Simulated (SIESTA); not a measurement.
## Several settings converged on Rh (Fm-3m, 1 atom in the cell)

```
CELL_PARAMETERS angstrom
      0.00000     1.90950     1.90950
      1.90950     0.00000     1.90950
      1.90950     1.90950     0.00000
ATOMIC_POSITIONS crystal
  Rh 0.00000 0.00000 0.00000
```

Base method: GGA PBE, numerical atomic orbitals DZP, PseudoDojo PBE standard norm-conserving potentials (rewritten from UPF to PSML) (SIESTA).

Base settings: XC.functional = GGA; XC.authors = PBE; potentials = PseudoDojo PBE standard; PAO.BasisSize = DZP; PAO.EnergyShift = 0.01 Ry; MeshCutoff = 300 Ry; kgrid.MonkhorstPack = 5 5 5; OccupationFunction = FD; ElectronicTemperature = 1160.45 K; MaxSCFIterations = 150.

**The cutoff of the real-space grid**

The second cell is the first with its lattice scaled by 0.98.

The k-point mesh stays at the base's, so the ladder's end is converged at best in this setting alone.

Only quantities that move along the ladder and can be compared are tabulated.

| MeshCutoff | free energy less the last step's (meV/atom) | energy of the compressed cell less the first (meV/atom) | pressure (GPa) |
|---|---|---|---|
| 120 Ry (146 Ry used) | -42.75 | 75.06 | 5.73 |
| 180 Ry (184 Ry used) | -19.97 | 72.57 | 5.16 |
| 300 Ry (327 Ry used) | -3.32 | 71.11 | 4.65 |
| 405 Ry (512 Ry used) | -0.67 | 70.51 | 4.16 |
| 525 Ry (582 Ry used) | -0.42 | 70.26 | 4.57 |
| 720 Ry (737 Ry used) | 0.00 | 70.63 | 4.27 |

Coarsest MeshCutoff that holds the energy of the compressed cell less the first within 1 meV/atom of the last step, with all finer ones: 300 Ry (327 Ry used); the step before is off by 1.9 meV/atom.

Coarsest MeshCutoff that holds the free energy within 5 meV/atom of the last step, with all finer ones: 300 Ry (327 Ry used); the step before is off by 20 meV/atom.

Coarsest MeshCutoff that holds the pressure within 1 GPa of the last step, with all finer ones: 180 Ry (184 Ry used); the step before is off by 1.5 GPa.

The energy difference between the two cells stays within 1 meV/atom of the last step's from 300 Ry on, the total only from 405 Ry on: much of the error is common to both cells and cancels.

**The cutoff for other potential files**

Level: DFT, GGA PBE, numerical atomic orbitals DZP, PseudoDojo PBE stringent norm-conserving potentials (rewritten from UPF to PSML).

In this ladder: pseudopotentials = PseudoDojo PBE stringent. For Rh this set evidently holds the same potential as the standard one: where both cells use the same grids, the values agree to every digit. The ladder therefore adds other cutoffs, not a test of a harder potential.

The second cell is the first with its lattice scaled by 0.98.

The k-point mesh stays at the base's, so the ladder's end is converged at best in this setting alone.

Only quantities that move along the ladder and can be compared are tabulated.

| MeshCutoff | free energy less the last step's (meV/atom) | energy of the compressed cell less the first (meV/atom) | pressure (GPa) |
|---|---|---|---|
| 135 Ry (146 Ry used) | -42.75 | 75.06 | 5.73 |
| 165 Ry (184 Ry used) | -19.97 | 72.57 | 5.16 |
| 210 Ry (227 Ry used) | -10.15 | 71.78 | 4.88 |
| 300 Ry (327 Ry used) | -3.32 | 71.11 | 4.65 |
| 450 Ry (512 Ry used) | -0.67 | 70.51 | 4.16 |
| 600 Ry (737 Ry used) | 0.00 | 70.30 | 4.27 |

Coarsest MeshCutoff that holds the free energy within 2 meV/atom of the last step, with all finer ones: 450 Ry (512 Ry used); the step before is off by 3.3 meV/atom.

Coarsest MeshCutoff that holds the pressure within 1 GPa of the last step, with all finer ones: 165 Ry (184 Ry used); the step before is off by 1.5 GPa.

Coarsest MeshCutoff that holds the energy of the compressed cell less the first within 1 meV/atom of the last step, with all finer ones: 300 Ry (327 Ry used); the step before is off by 1.5 meV/atom.

The energy difference between the two cells stays within 1 meV/atom of the last step's from 300 Ry on, the total only from 450 Ry on: much of the error is common to both cells and cancels.

**The relaxed cell against the cutoff**

In this ladder: MD.TypeOfRun = FIRE; MD.Steps = 40; MD.MaxForceTol = 0.02 eV/Ang; MD.VariableCell = true; MD.MaxStressTol = 0.05 GPa.

The k-point mesh stays at the base's, so the ladder's end is converged at best in this setting alone.

Only quantities that move along the ladder and can be compared are tabulated.

| MeshCutoff | relaxed volume (Å³/atom) | relaxation steps |
|---|---|---|
| 180 Ry (181 Ry used) | 14.179 | 35 |
| 210 Ry (225 Ry used) | 14.110 | 29 |
| 300 Ry (324 Ry used) | 14.137 | 15 |
| 450 Ry (507 Ry used) | 14.126 | 30 |
| 600 Ry (730 Ry used) | 14.131 | 29 |

Coarsest MeshCutoff that holds the relaxed volume within 0.028 Å³/atom of the last step, with all finer ones: 210 Ry (225 Ry used); the step before is off by 0.048 Å³/atom.

At the lowest cutoff the cell relaxes to a volume 0.3 % larger than at the highest.

On the base run: the starting cell has typed, rounded lattice constants, without a prior relaxation at this level. Its lattice was rescaled by up to half a per cent. Spin polarisation is off. Values carry the incompleteness of an atom-centred basis. Without a gap this k-point mesh is coarse (it stands for a supercell whose shortest vector is 14 Å).

Left out of this page: 12 runs of the series outside the window shown, repeating another row's setting, or not comparable.
